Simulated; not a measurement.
```xyz
24
Lattice="4.0777 0.0000 0.0000 0.0000 4.0777 0.0000 0.0000 0.0000 33.6708" Properties=species:S:1:pos:R:3 pbc="T T T"
Be     0.0000     0.0000    -0.0657
Te     2.0388     0.0000     1.3284
Be     2.0388     2.0388     2.7206
Te     0.0000     2.0388     4.1165
Be     0.0000     0.0000     5.5119
Te     2.0388     0.0000     6.9073
Be     2.0388     2.0388     8.3031
Te     0.0000     2.0388     9.6987
Be     0.0000     0.0000    11.0945
Te     2.0388     0.0000    12.4901
Be     2.0388     2.0388    13.8860
Te     0.0000     2.0388    15.2816
Be     0.0000     0.0000    16.6775
Te     2.0388     0.0000    18.0730
Be     2.0388     2.0388    19.4687
Te     0.0000     2.0388    20.8644
Be     0.0000     0.0000    22.2653
Te     2.0388     0.0000    23.6408
Zn     2.0388     2.0388    25.3038
Se     0.0000     2.0388    26.7306
Zn     0.0000     0.0000    28.1578
Se     2.0388     0.0000    29.5810
Zn     2.0388     2.0388    31.0040
Se     0.0000     2.0388    32.4445
```

All values below come from PBE (plane waves to 420 eV, PAW). Spin–orbit coupling is left out; with elements this heavy it can move edges by tenths of an eV. Its k-point mesh 6×6×1, Fermi–Dirac width 0.01 eV.

### Question
This cell holds two materials in layers. Name them, and give its gap.

### Answer
A (001) superlattice of 9 double layers of BeTe and 3 of ZnSe (both in the zinc blende type), in-plane lattice that of Ge; the cell holds Be9Te9Zn3Se3; its two interfaces are unlike, and offsets are their mean.
* **strain of bulk BeTe held on this lattice, in plane and along the normal**: +1.82 %, then -1.37 %
* **strain of bulk ZnSe held on this lattice, in plane and along the normal**: +0.59 %, then -0.68 %
* **PBE gap of the superlattice over the mesh and listed points off it**: 1.67 eV
